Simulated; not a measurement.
## CdF2: uniaxial strain ε_zz = +3.00 %

Start from CdF₂ in the fluorite structure (space group Fm-3m, No. 225; a = 5.4815 Å). Axes: x, y, z lie along the cube axes.

Perturbation: the cell is stretched by 3.00 % along z with no lateral relaxation; the atoms relax in the strained cell.

Level of theory: DFT with PBE, PAW potentials and a 420 eV plane-wave cutoff, spin-orbit coupling left out. Settings: 10×10×10 k-points, 0.05 eV Fermi–Dirac smearing.

- Energy relative to the base (free energy F) = +6.1 meV/atom
- Pressure (mean of the normal stresses, compression positive) = -2.58 GPa (base 0.00 GPa)
- Band gap = 2.77 eV (base 2.92 eV)
- Gap character = indirect, P → Γ
- Electron mass = 0.38 mₑ (at Γ) (base 0.38 mₑ (at Γ))
- Stress (xx, yy, zz, yz, xz, xy; compression positive) = (-1.56, -1.56, -4.61, 0.00, 0.00, 0.00) GPa

Masses are band curvatures over ±0.01 Å⁻¹ around the edge. Whether these cells are dynamically stable was not tested. Labels are those of the standard path for the cell's own space group.
